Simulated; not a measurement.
Step 9 of the relaxation of Al on the Zr site + 1 H in polar orthorhombic ZrO2, charge 0: positions (Å) and forces (eV/Å). Level of theory: PBE, PAW (plane waves to 420 eV). 2×2×2 shifted k-points, no spin polarisation. The relaxation began from host sites, with small random moves. Other starts of this defect can end lower.

```
97
Lattice="10.6476 0.0000 0.0000 0.0000 10.1959 0.0000 0.0000 0.0000 10.2564" Properties=species:S:1:pos:R:3:forces:R:3 pbc="T T T"
Al     0.5001     1.5154     1.6050   -0.3543   -0.2967   -0.1014
Zr     2.5372     1.3146     3.9425    0.0655    0.1822   -0.0428
Zr     2.8219     3.7811     1.3301    0.0471   -0.0416    0.1836
Zr     5.1771     3.7599     3.9085   -0.0508   -0.0515   -0.0145
O      0.7121     0.3410     3.1226    0.0765    0.1417    0.0459
O      1.0728     2.6583     0.1669   -0.0418    0.0574   -0.0183
O      1.5436     2.6867     2.6582    0.0411    0.0712    0.0121
O      1.8640     0.3414     0.7070    0.0224    0.1745    0.0117
O      3.3951     4.7839     3.1394   -0.0213    0.0867    0.0275
O      3.7921     2.3922     0.0691   -0.0102    0.0181    0.0056
O      4.1708     2.3943     2.6379    0.0603   -0.0498   -0.0892
O      4.5793     4.7836     0.5759    0.0203    0.0025   -0.0124
Zr     0.1564     1.3605     6.4472    0.0703    0.1894   -0.0224
Zr     2.4175     1.3307     9.1045    0.0496    0.1625   -0.0383
Zr     2.8019     3.7360     6.4791    0.0328   -0.0553   -0.0040
Zr     5.1326     3.7383     9.0155   -0.0257    0.1300   -0.0605
O      0.7036     0.3303     8.2443   -0.0685   -0.1488    0.0799
O      1.2082     2.7291     5.2098   -0.0903   -0.0035   -0.0289
O      1.4428     2.7227     7.8135    0.0024    0.0292   -0.0449
O      1.9291     0.3118     5.7040   -0.0410   -0.0355    0.0303
O      3.3653     4.7811     8.2654   -0.0186    0.1144    0.0829
O      3.8593     2.3763     5.1959    0.0636    0.0133    0.0737
O      4.0953     2.3761     7.7558    0.0332   -0.0571    0.0079
O      4.5857     4.7642     5.7207    0.0500    0.0509   -0.0160
Zr     0.1439     6.4629     1.3206    0.1751    0.1714   -0.0396
Zr     2.4850     6.4597     3.8903    0.1091   -0.0447   -0.0063
Zr     2.8512     8.8516     1.3387   -0.1240   -0.1543   -0.0141
Zr     5.1711     8.8338     3.9089   -0.0792    0.0328    0.0515
O      0.7444     5.4091     3.1082   -0.0250    0.0703   -0.0570
O      1.1625     7.8808     0.0526   -0.0308   -0.0427   -0.0046
O      1.4586     7.8510     2.6126    0.0352   -0.1597    0.1179
O      1.9240     5.4455     0.5626   -0.0312    0.0078   -0.0513
O      3.4022     9.8606     3.1580    0.0455   -0.0273   -0.0353
O      3.8494     7.4765     0.0503   -0.0226   -0.0043    0.0208
O      4.1258     7.4813     2.6226    0.0661   -0.0376   -0.0039
O      4.5735     9.8916     0.5714    0.1130    0.0371   -0.0327
Zr     0.1511     6.4281     6.4493   -0.0960   -0.3097   -0.0296
Zr     2.4707     6.4569     9.0097    0.0120   -0.0692    0.1214
Zr     2.8088     8.8292     6.4717    0.1774    0.0595   -0.0558
Zr     5.1448     8.8542     9.0166   -0.0853   -0.1195    0.0357
O      0.7031     5.4220     8.2682    0.0563    0.1130   -0.0267
O      1.1977     7.8175     5.1867   -0.0134   -0.0205    0.0039
O      1.4247     7.8282     7.7446   -0.0125    0.0151   -0.0243
O      1.9295     5.4177     5.7021   -0.0223    0.1505   -0.0413
O      3.3346     9.8617     8.3161   -0.0262   -0.0124    0.0067
O      3.8590     7.4685     5.1876   -0.0119    0.0081    0.0086
O      4.1061     7.4842     7.7464   -0.0296    0.0063   -0.0412
O      4.5762     9.8755     5.7164    0.0368   -0.0434   -0.0216
Zr     5.4776     1.3605     1.3410   -0.0752    0.1500    0.1700
Zr     7.8417     1.3223     3.8867   -0.0858    0.1631   -0.1461
Zr     8.1637     3.7356     1.3031   -0.1833   -0.0732    0.1348
Zr    10.4982     3.7158     3.8379    0.0309   -0.1029    0.0253
O      6.0527     0.3073     3.1343   -0.0166   -0.0650   -0.0296
O      6.4296     2.7130     0.0571    0.0369   -0.0493   -0.0278
O      6.8547     2.6868     2.6132   -0.0255    0.0471   -0.0643
O      7.2837     0.3460     0.5750    0.1133   -0.0824   -0.0803
O      8.7280     4.7451     3.1427    0.0962   -0.0327   -0.0717
O      9.0068     2.5521    -0.1170   -0.0518   -0.0344   -0.0933
O      9.6287     2.3537     2.4151   -0.0029    0.2447    0.1407
O      9.8925     4.8431     0.5370    0.0268    0.0184    0.0127
Zr     5.4682     1.3728     6.4606   -0.0974    0.0713   -0.0918
Zr     7.7906     1.3803     9.0005   -0.1040    0.2083   -0.0862
Zr     8.1531     3.7391     6.4191    0.0301    0.1275    0.0033
Zr    10.4491     3.7070     9.0515    0.1304   -0.0312   -0.1195
O      6.0081     0.3339     8.2473    0.0710   -0.0267    0.1253
O      6.5256     2.7230     5.1715    0.0172   -0.0244    0.0322
O      6.7555     2.7506     7.7264    0.0817   -0.0578    0.1074
O      7.2499     0.3376     5.7029    0.0336   -0.0580    0.0243
O      8.7095     4.8064     8.2021   -0.0582    0.0019   -0.0004
O      9.1947     2.3757     5.0942    0.0628    0.0039   -0.0079
O      9.4309     2.3784     7.6653   -0.0520   -0.0297    0.0755
O      9.9140     4.7662     5.6620    0.0143    0.0438   -0.0180
Zr     5.4848     6.4550     1.3237   -0.0278   -0.0871   -0.1018
Zr     7.8451     6.4387     3.8856   -0.0363   -0.0580    0.0911
Zr     8.1106     8.8648     1.3494   -0.1132   -0.1653    0.1250
Zr    10.4949     8.8732     3.9092    0.0160   -0.0403   -0.1380
O      6.0666     5.4120     3.1250    0.0106    0.0965   -0.0317
O      6.5021     7.8445     0.0692    0.0123    0.0516   -0.0595
O      6.7927     7.8139     2.6209    0.0257   -0.0094    0.0168
O      7.2532     5.4377     0.5610    0.0274   -0.0004    0.0062
O      8.6995     9.8453     3.1740   -0.0055   -0.1527   -0.1110
O      9.1743     7.5615     0.0411   -0.1104    0.0510   -0.0314
O      9.4603     7.4914     2.6095   -0.0255   -0.0414    0.0062
O      9.9853     9.9798     0.6259    1.5491   -0.3510    0.8642
Zr     5.4823     6.4528     6.4652   -0.0441   -0.1837   -0.0024
Zr     7.8275     6.4494     9.0199   -0.1204   -0.1752    0.0344
Zr     8.1271     8.8408     6.4523   -0.0850   -0.0461   -0.1848
Zr    10.4486     8.8478     8.9344    0.2387   -0.3131   -0.0014
O      6.0316     5.4360     8.2786    0.0049    0.0408   -0.0236
O      6.5282     7.8206     5.1885   -0.0144    0.0273   -0.0089
O      6.7762     7.8227     7.7509   -0.0003    0.0308    0.0157
O      7.2447     5.4225     5.6816   -0.0143    0.0200    0.0009
O      8.6913     9.8775     8.2732    0.0787   -0.0313    0.1232
O      9.1773     7.4796     5.1766    0.0084   -0.0081   -0.0133
O      9.4255     7.4773     7.7142   -0.0009    0.0780    0.1083
O      9.9126     9.8755     5.7148   -0.0267   -0.0426    0.0554
H      0.2042    -0.6239     1.0041   -1.4704    0.5867   -0.7044
```

The cell's energy here lies 0.19 eV above the relaxed end, reached after 17 steps.
